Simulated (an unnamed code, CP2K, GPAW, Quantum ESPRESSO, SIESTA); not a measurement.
**Code comparison for As (P-1, 2 atoms in the cell)**

Relaxation of cell and atoms.

```
As
1.0
    1.87741     1.08392     3.70434
   -1.87741     1.08392     3.70434
    0.00000    -2.16785     3.70434
As
2
Cartesian
 -0.01817  -0.01397   2.47561
  0.01817   0.01397   8.63740
```

Shared settings, as the unnamed code writes them: kpoints.mp_grid.grid = 7 7 7; scf.occupations.method = fermi_dirac; scf.occupations.width = 0.0073 Ry. Potentials and cutoffs stand in the table.

```json
[
 {"code": "GPAW", "model": "PBE, GPAW PAW datasets PBE (gpaw-data 1.0.1)", "final volume (Å³/atom)": "22.46", "cutoff": "600 eV"},
 {"code": "Quantum ESPRESSO", "model": "PBE, SSSP 1.1.2 precision (PBE) pseudopotentials", "final volume (Å³/atom)": "22.56", "cutoff": "45 Ry"},
 {"code": "SIESTA", "model": "GGA PBE, numerical atomic orbitals DZP, PseudoDojo PBE standard norm-conserving potentials (rewritten from UPF to PSML)", "final volume (Å³/atom)": "22.34", "cutoff": "grid 300 Ry"},
 {"code": "unnamed code", "model": "PBE, PAW files", "final volume (Å³/atom)": "22.52", "cutoff": "30.9 Ry"},
 {"code": "CP2K", "model": "PBE, GPW, DZVP-MOLOPT-SR-GTH basis, GTH-PBE potentials (GTH_POTENTIALS)", "final volume (Å³/atom)": "22.49", "cutoff": "grid 400 Ry"}
]
```

The spread over the programs that give each value: final volume within 0.22 Å³/atom.

SIESTA and CP2K use small atom-centred bases, whose incompleteness enters pressures, forces and empty levels differently from a plane-wave cutoff. The programs treat the finite-basis stress differently while the cell relaxes: the unnamed code adds an estimate of it.

The starting cell comes from a database of computed structures (which also holds hypothetical and non-ambient phases and stackings), without a prior relaxation at this level. Its atoms were displaced at random from the sites of space group no. 166.

Keys are those of the unnamed code.
